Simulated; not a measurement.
**Effect of pressure 15 GPa on SnO**

Start from SnO in the litharge type structure (space group P4/nmm, No. 129; a = 3.836 Å, c = 4.757 Å; layered, stacked along the Cartesian z axis).

The change: cell and atoms relaxed at a pressure of 15 GPa.

The values are results of PBE-D3(BJ) (PAW, no spin-orbit coupling), earlier PAW set, not measurements. Γ-centred 12×12×10 mesh, Fermi–Dirac width 0.05 eV.

The volume per atom decreases by 3.35 Å³, from 17.50 Å³ to 14.15 Å³ and the c/a ratio drops by 0.096 to 1.144. The shortest interatomic distance shrinks by 0.065 Å (2.241 Å → 2.176 Å) and the enthalpy H = E + PV relative to the base's energy is +1.44 eV/atom. The band gap remains zero.

Final structure:

```yaml
crystal:
  lattice:
    - [3.67095, 0.00000, 0.00000]
    - [0.00000, 3.67095, 0.00000]
    - [0.00000, 0.00000, 4.20076]
  atoms:
    - { symbol: Sn, position: [0.50000, 0.00000, 0.27807] }
    - { symbol: Sn, position: [0.00000, 0.50000, 0.72193] }
    - { symbol: O, position: [0.00000, 0.00000, 0.00000] }
    - { symbol: O, position: [0.50000, 0.50000, 0.00000] }
```

Load acts through the strain it causes; cell and atoms are relaxed under it. Stability against distortions was not tested. No other phases were tried under pressure. The final runs are not spin-polarised. The zero or small gap of SnO can change with the level of theory.
